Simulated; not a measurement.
# BaTiO$_{3}$ under load (space group P4mm): band-edge transport data

Consider the following.

```xyz
5
Lattice="3.8367 0.0000 0.0000 0.0000 3.8367 0.0000 0.0000 0.0000 4.0446" Properties=species:S:1:pos:R:3 pbc="T T T"
Ba     1.9183     1.9183     2.3539
Ti     0.0000     0.0000     0.3958
O      0.0000     1.9183     0.2517
O      1.9183     0.0000     0.2517
O      0.0000     0.0000     2.2476
```

Calculation: PBEsol with spin-orbit coupling, rigid bands (plane waves, PAW). Condition of this run: biaxial strain xx = yy = -3 %, z clamped with spin-orbit coupling. How the cell was made: cell and atoms relaxed with PBEsol, then strained as said with the atoms' fractional positions held fixed.

```
Item                                                                                                                                                               Value
---------------------------------------------------------------------------------------------------------------------------------------  -------------------------------
band gap                                                                                                                                                         1.94 eV
electron conductivity mass (300 K, dilute)                                                                                               0.40 (x), 0.40 (y), 10.4 (z) mₑ
effective density of states N_c (300 K)                                                                                                                      2.9e19 cm⁻³
density-of-states mass, electrons                                                                                                                                1.11 mₑ
Seebeck coefficient, n-type 1e19 cm⁻³, 300 K                                                                                                                   -316 (x, y) μV/K
best n-type power factor at 300 K for τ = 10 fs (best axis; densities from 1e16 to 1e21 cm⁻³ tried, whether or not they can be reached)     14.1 μW/(cm·K²) at 1e20 cm⁻³
```

Rigid bands; masses and Seebeck coefficients take one relaxation time τ for all states and one kind of carrier; polarons and phonon drag are left out.
